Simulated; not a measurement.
Input and output of a self-consistent single point for PtSe₂ (P3m1, 3 atoms in the cell) (unnamed code).

Method: PBE (plane waves, PAW; the unnamed code).

```yaml
crystal:
  lattice:
    - [1.85940, -3.22058, 0.00000]
    - [1.85940, 3.22058, 0.00000]
    - [0.00000, 0.00000, 5.06476]
  atoms:
    - { symbol: Pt, position: [0.00000, 0.00000, 0.00987] }
    - { symbol: Se, position: [0.33333, 0.66667, 0.25500] }
    - { symbol: Se, position: [0.66667, 0.33333, 0.74500] }
```

Reference input (self-consistent single point, DFT, PBE, plane waves, default PAW files): basis.ecutwfc = 420 eV; kpoints.mp_grid.grid = 8 8 5; hamiltonian.xc = pbe; hamiltonian.pseudopotentials = {kind: paw} (the program's default PAW files); scf.occupations.method = fermi_dirac; scf.occupations.width = 0.01 eV. This run's input differs from it in these lines:

Unnamed-code input:
```diff
@@ -14,3 +14,3 @@
   mp_grid:
-    grid: [8, 8, 5]
+    grid: [9, 9, 6]
 hamiltonian:
@@ -22,3 +22,3 @@
     method: fermi_dirac
-    width: 0.01
+    width: 0.3
 output:
```

Log, with long lists cut:

```
SCF iter   1: F=—  HF=-23462.367418 eV  |F-HF|=—  |Δ(HF+E_count)|=         —  Δρ=1.71e-3  dr2=1.08e-3  ethr=1.77e-3  ⟨swp⟩=5.2  Hψ=7395  notcnv=0
all-band conjugate gradients solve this SCF's bands
preconditioner: auto → LDOS
SCF iter   2: F=—  HF=-23462.369623 eV  |F-HF|=—  |Δ(HF+E_count)|=   2.20e-3  Δρ=7.28e-4  dr2=6.30e-4  ethr=2.16e-6  ⟨swp⟩=2.5  Hψ=4447  notcnv=0
SCF iter   3: F=—  HF=-23462.369433 eV  |F-HF|=—  |Δ(HF+E_count)|=   1.90e-4  Δρ=2.00e-4  dr2=2.66e-5  ethr=1.26e-6  ⟨swp⟩=2.6  Hψ=3452  notcnv=0
SCF iter   4: F=—  HF=-23462.369424 eV  |F-HF|=—  |Δ(HF+E_count)|=   8.97e-6  Δρ=4.92e-5  dr2=1.03e-6  ethr=5.32e-8  ⟨swp⟩=2.0  Hψ=2728  notcnv=0
iter 5 did not close the SCF: its close was put off for the readings that it lacked (scf_convergence_deferred on its scf_iter line)
SCF iter   5: F=-23462.369425 eV  HF=-23462.369425 eV  |F-HF|=1.43e-8  |Δ(HF+E_count)|=   7.37e-7  Δρ=7.63e-6  dr2=3.09e-8  ethr=2.07e-9  ⟨swp⟩=2.0  Hψ=3487  notcnv=0
SCF iter   6: F=-23462.369425 eV  HF=-23462.369425 eV  |F-HF|=2.37e-9  |Δ(HF+E_count)|=   3.25e-8  Δρ=2.24e-6  dr2=2.66e-9  ethr=6.19e-11  ⟨swp⟩=2.2  Hψ=7113  notcnv=0
SCF 1 converged in 6 iterations: F = -23462.369425 eV  dr2 = 2.66e-9
Free energy (F): -23462.369425 eV
Internal energy: -23462.078712 eV  (E = F + TS)
E sigma→0 (E₀):  -23462.224068 eV
Entropy (-TS):   -0.290713 eV (-96.904 meV/atom)
Fermi energy:    13.183190 eV
--- Forces (eV/Å), atoms counted from 1 ---
  atom   1  Pt    -0.00000000     0.00000000    -0.73487069
  atom   2  Se     0.00000000     0.00000000     0.76931338
  atom   3  Se     0.00000000    -0.00000000    -0.03444649
--- Stress (GPa, compression-positive) ---
        7.476504      -0.000000       0.000000
       -0.000000       7.476504       0.000000
        0.000000       0.000000       4.663114
  P = ⅓ Tr σ = 6.5387 GPa (65.387 kbar)
  The stress holds the Pulay correction. Without it, at fixed plane waves, as pw.x and ABINIT print it: P = 6.5064 GPa
```

The run converged in 6 iterations. Against the reference run the free energy falls by 40.4 meV/atom, the pressure goes from 6.12 to 6.54 GPa and the largest force goes from 0.792 to 0.769 eV/Å.

The starting cell has typed, rounded lattice constants, without a prior relaxation at this level. Its lattice was rescaled by up to half a per cent. One atom was moved a little off its site on purpose. Spin-orbit coupling is off. Spin polarisation is off. With a pressure of about 7 GPa the cell is away from its equilibrium volume at this level. The unnamed code's pressure includes its estimate of the finite-basis (Pulay) stress.
